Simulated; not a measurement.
**Bader charge of Sn (e) in related cells**

Cell A: Sn (white tin, I4₁/amd), 2 atoms in the cell, k-point mesh 22×22×22 on the run's own vectors. Conventional cell: a = b = 5.8627 Å, c = 3.1697 Å, α = β = γ = 90.00°.

Cell B: SnO2 (rutile, P4₂/mnm), 6 atoms in the cell, k-point mesh 10×8×8 on the run's own vectors. Conventional cell: a = 4.794 Å, b = 4.794 Å, c = 3.230 Å, α = 90.00°, β = 90.00°, γ = 90.00°.

Plane-wave PAW calculations with the program, its PAW set soft_1, cutoff 420 eV, 500 eV for r2SCAN. The structures are at rest with PBE+D3(BJ); other levels are single points on them. HSE06 runs on coarser k-point meshes. Some cells are metallic or hold partly filled levels, where a hybrid on a coarse mesh is less sure. Neutral cells; Fermi-Dirac smearing of at most 0.10 eV in the solids, energies taken to zero width. The lattices are those relaxed with PBE+D3(BJ), so at other levels the solids can be strained, which adds to the spread. Cells are local rest points, mostly with their start's symmetry. Spin-orbit coupling is left out. A dispersion term ran beside these levels; it doesn't touch the electrons. Electrons of density maxima off the nuclei are shared among the atoms. Mean over the atoms, with the range where they differ; positive means electrons lost.

```csv
system,PBE,r2SCAN,HSE06
A,0.00,0.00,0.00
B,2.48,2.60,2.61
```

With PBE the value of B exceeds that of A by 2.48 e. With r2SCAN the value of B exceeds that of A by 2.6 e. With HSE06 the value of B exceeds that of A by 2.61 e.
